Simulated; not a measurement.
A free linear chain of Zr atoms, stretched and compressed along its axis from its relaxed period of 5.052 Å, which holds two evenly spaced atoms. Atoms relaxed at each length, within symmetry that keeps the spacing even.

Calculation: PBE (plane waves to 420 eV, PAW). Mesh 1×1×58. Collinear spin, started with parallel moments, and moments remain. Periodic along z alone, with about 11 Å of vacuum beside it. A hypothetical model. Symmetry and one short period hold its shape; lower forms weren't sought. Pairing along the axis, which can open a gap, is among the distortions not tried. Fermi–Dirac width 0.02 eV. Buckling under compression is shut out by symmetry and the short period. Energies are free energies at a Fermi–Dirac width of 0.02 eV, from the unstrained cell.

```
strain (%)  energy (meV a period)  axial force (nN)
----------  ---------------------  ----------------
-3.0                          +48             -1.06
-1.5                          +12             -0.49
0.0                             0             -0.01
+1.5                          +10             +0.42
+3.0                          +39             +0.80
```

The slope of the force at zero strain is 30 nN.
